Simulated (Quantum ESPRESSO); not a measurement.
Quantum ESPRESSO run on Ca (Fm-3m, 1 atom in the cell): self-consistent single point.

Method: PBE, SSSP 1.1.2 precision (PBE) pseudopotentials (plane waves; Quantum ESPRESSO).

```xyz
1
Lattice="-2.7296 0.0000 2.7296 0.0000 2.7296 2.7296 -2.7296 2.7296 0.0000" Properties=species:S:1:pos:R:3 pbc="T T T"
Ca     0.0000     0.0000     0.0000
```

Reference input (self-consistent single point, DFT, PBE, plane waves, SSSP 1.1.2 precision (PBE) pseudopotentials): ecutwfc = 50 Ry; ecutrho = 400 Ry; occupations = smearing; smearing = marzari-vanderbilt; degauss = 0.0073499 Ry; potentials = {Ca: Ca_pbe_v1.uspp.F.UPF}; K_POINTS = automatic 7 7 7 0 0 0; conv_thr = 1e-09 Ry; mixing_beta = 0.4. This run's input differs from it in these lines:

```diff
@@ -21,3 +21,3 @@
 &electrons
-   conv_thr = 1.0d-9
+   conv_thr = 7.3e-03
    mixing_beta = 0.4
```

Output, abridged:

```
     Self-consistent Calculation

     iteration #  1     ecut=    50.00 Ry     beta= 0.40

---- Real-time Memory Report at c_bands before calling an iterative solver
           163 MiB given to the printing process from OS
            30 MiB allocation reported by mallinfo(arena+hblkhd)
------------------

     Threshold (ethr) on eigenvalues was too large:
     Diagonalizing with lowered threshold

---- Real-time Memory Report at c_bands before calling an iterative solver
           169 MiB given to the printing process from OS
            39 MiB allocation reported by mallinfo(arena+hblkhd)
------------------
     End of self-consistent calculation

     the Fermi energy is     5.2751 ev

!    total energy              =     -74.92496623 Ry
     estimated scf accuracy    <       0.00163074 Ry
     smearing contrib. (-TS)   =      -0.00005067 Ry
     internal energy E=F+TS    =     -74.92491556 Ry

     convergence has been achieved in   1 iterations

     Forces acting on atoms (cartesian axes, Ry/au):

     atom    1 type  1   force =     0.00000000    0.00000000    0.00000000

     Total force =     0.000000     Total SCF correction =     0.000000

          total   stress  (Ry/bohr**3)                   (kbar)     P=       58.09
   0.00039488   0.00000000   0.00000000           58.09        0.00        0.00
   0.00000000   0.00039488  -0.00000000            0.00       58.09       -0.00
   0.00000000  -0.00000000   0.00039488            0.00       -0.00       58.09

   JOB DONE.
```

The run converged in 1 iterations. Against the reference run the free energy goes up by 2.7 meV/atom and the pressure goes from 0.75 to 5.81 GPa.

The starting cell comes from a database of computed structures (which also holds hypothetical and non-ambient phases and stackings), without a prior relaxation at this level. Its lattice was rescaled by a random factor within 2.5 % of one. Most of the 5.81 GPa is an artefact of the loose conv_thr, which stopped the run before the density was self-consistent: the same cell has 0.75 GPa in the reference run.
